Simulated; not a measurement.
Given:

```xyz
2
Lattice="0.0000 2.6624 2.7600 2.6624 0.0000 2.7600 2.6624 2.6624 0.0000" Properties=species:S:1:pos:R:3 pbc="T T T"
Si     0.0000     0.0000     0.0000
Si     1.3312     1.3312     1.3800
```

The numbers are results of PBE with spin-orbit coupling, rigid bands (plane waves, PAW), not measurements. Condition of this run: biaxial stress in (001) of 3.6 GPa (compression positive) (the target of the relaxation). Geometry: cell and atoms relaxed with PBEsol, then loaded as said.

Predict the electron conductivity mass (n e² τ/σ) at 300 K, by direction if it differs.

0.34 (x), 0.34 (y), 0.21 (z) mₑ.

Predict the hole conductivity mass (n e² τ/σ) at 300 K, by direction if it differs.

0.28 (x), 0.28 (y), 0.30 (z) mₑ.

And the band gap?

0.32 eV at this level; semilocal functionals usually fall short of the measured gap.

Rigid bands, one relaxation time for all states, no polarons. Geometry: cell and atoms relaxed with PBEsol.
